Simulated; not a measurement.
A bare Mg wire along [11-20], 7 atoms a period, stretched and compressed along its axis from its relaxed period of 3.014 Å, atoms relaxed at each length.

All values below come from PBE (plane waves to 420 eV, PAW). Mesh 1×1×20. No spin polarisation. It repeats along c; a and b span vacuum. An idealised model, cut from the bulk lattice. Symmetry and one short period hold its shape; lower forms weren't sought. Buckling under compression is shut out by symmetry and the short period. Energies are free energies at a Fermi–Dirac width of 0.05 eV, from the unstrained cell.

```json
[
 {"strain (%)": "-3.0", "energy (meV a period)": "+47", "axial force (nN)": "-1.75"},
 {"strain (%)": "-1.5", "energy (meV a period)": "+11", "axial force (nN)": "-0.85"},
 {"strain (%)": "0.0", "energy (meV a period)": "0", "axial force (nN)": "-0.01"},
 {"strain (%)": "+1.5", "energy (meV a period)": "(withheld)", "axial force (nN)": "(withheld)"},
 {"strain (%)": "+3.0", "energy (meV a period)": "+32", "axial force (nN)": "+1.07"},
 {"strain (%)": "+6.0", "energy (meV a period)": "(withheld)", "axial force (nN)": "(withheld)"}
]
```

Question: Complete the blanks.

Answer: 
- +1.5, energy (meV a period): +9
- +1.5, axial force (nN): +0.58
- +6.0, energy (meV a period): +120
- +6.0, axial force (nN): +1.86
